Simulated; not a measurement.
Starting geometry of a relaxation of a model of amorphous In₉Ga₉Zn₉O₃₅F₂, as a machine-learned potential (CHGNet) left it. It is a model cell: composition and starting density were chosen by hand, and all elements were melted together.

```
Ga9In9Zn9F2O35
1.0
    9.31744     0.00000     0.00000
    0.00000     9.31744     0.00000
    0.00000     0.00000     9.31744
In Ga Zn O F
9 9 9 35 2
Direct
  0.16790   0.15727   0.74589
  0.44273   0.52028   0.51275
  0.99799   0.25090   0.40025
  0.63064   0.22167   0.37030
  0.83106   0.99025   0.65783
  0.31084   0.01412   0.29861
  0.79956   0.54564   0.37465
  0.94853   0.43130   0.01211
  0.12246   0.77074   0.99385
  0.73153   0.11602   0.95819
  0.95526   0.88210   0.32059
  0.08929   0.71639   0.58270
  0.40997   0.97379   0.95073
  0.42789   0.67964   0.15806
  0.61151   0.43992   0.07861
  0.39082   0.37281   0.83020
  0.05172   0.10604   0.09017
  0.62374   0.83065   0.39900
  0.33323   0.33072   0.19514
  0.70184   0.35584   0.68180
  0.75561   0.82138   0.04796
  0.33000   0.86675   0.62032
  0.12644   0.57830   0.29178
  0.50062   0.10122   0.65136
  0.54600   0.70943   0.83032
  0.86032   0.65965   0.80449
  0.04989   0.45463   0.68974
  0.11396   0.78919   0.24397
  0.23110   0.99734   0.06732
  0.38345   0.16136   0.83301
  0.51991   0.50998   0.74978
  0.46588   0.89804   0.76679
  0.63012   0.65529   0.49738
  0.59838   0.98363   0.03000
  0.60398   0.64207   0.04847
  0.74877   0.30445   0.03099
  0.97076   0.86265   0.52112
  0.78430   0.78122   0.28072
  0.35216   0.76096   0.99099
  0.99198   0.15418   0.61065
  0.65914   0.00669   0.48909
  0.86375   0.45097   0.78547
  0.51705   0.30417   0.55266
  0.62197   0.44015   0.27635
  0.46413   0.16883   0.23879
  0.42604   0.39986   0.02067
  0.30815   0.04894   0.52872
  0.69860   0.15058   0.76102
  0.17184   0.21114   0.25726
  0.06972   0.24700   0.94860
  0.91432   0.67458   0.01693
  0.74245   0.81791   0.78243
  0.28441   0.68726   0.54429
  0.80036   0.33260   0.47931
  0.07383   0.66416   0.77253
  0.01336   0.55462   0.49070
  0.45625   0.83056   0.29049
  0.93547   0.07205   0.26838
  0.23759   0.37519   0.70029
  0.89588   0.00179   0.99195
  0.96408   0.44107   0.24239
  0.34071   0.53670   0.28491
  0.16340   0.53520   0.04294
  0.14940   0.93098   0.78881
```

Level of theory: PBE, scalar-relativistic without spin-orbit coupling (plane waves to 420 eV, PAW). Sampling: the zone centre alone; Fermi-Dirac width 0.02 eV; no spin polarisation. The cell may change its volume, not its shape.

Neighbours within In-In 3.12 Å, In-Ga 2.90 Å, In-Zn 2.90 Å, In-O 2.66 Å, In-F 2.39 Å, Ga-Ga 2.68 Å, Ga-Zn 2.68 Å, Ga-O 2.32 Å, Ga-F 2.15 Å, Zn-Zn 2.68 Å, Zn-O 2.48 Å, Zn-F 2.15 Å, O-O 1.58 Å, O-F 1.48 Å, F-F 1.37 Å count as bonded. Two cations that share two anions don't count as bonded, nor two that share one unless they lie closer than In-In 3.04 Å, In-Ga 2.82 Å, In-Zn 2.82 Å, Ga-Ga 2.61 Å, Ga-Zn 2.61 Å, Zn-Zn 2.61 Å.

Q: What does the relaxation do?

A: The energy falls by 10 meV/atom in 21 steps, and the largest force component goes from 0.33 to 0.014 eV/Å. Self-consistency was reached. The volume changes by +2.2 %, to 826.4 Å³ (the energy change holds a step of up to some meV/atom where a fresh plane-wave basis is taken at the new cell). Stress components of up to 1.7 GPa stay. Mean coordination at one set of cut-offs (metal atoms count anions alone where O, N, F or Cl are present): In 5.44 to 5.44, Ga 4.22 to 4.11, Zn 4.56 to 4.22, O 3.57 to 3.43, F 1.50 to 2.00.

Q: Which 6 atoms move most, and how (Å, apart from the cell's own change and a common shift)?

A: 
| atom | dx | dy | dz |
|---|---|---|---|
| O49 | 0.43 | 0.39 | 0.84 |
| F63 | 0.07 | -0.32 | -0.70 |
| F64 | -0.17 | 0.15 | 0.62 |
| O31 | -0.48 | 0.30 | 0.12 |
| O29 | 0.13 | 0.34 | 0.35 |
| O58 | 0.44 | -0.08 | -0.14 |
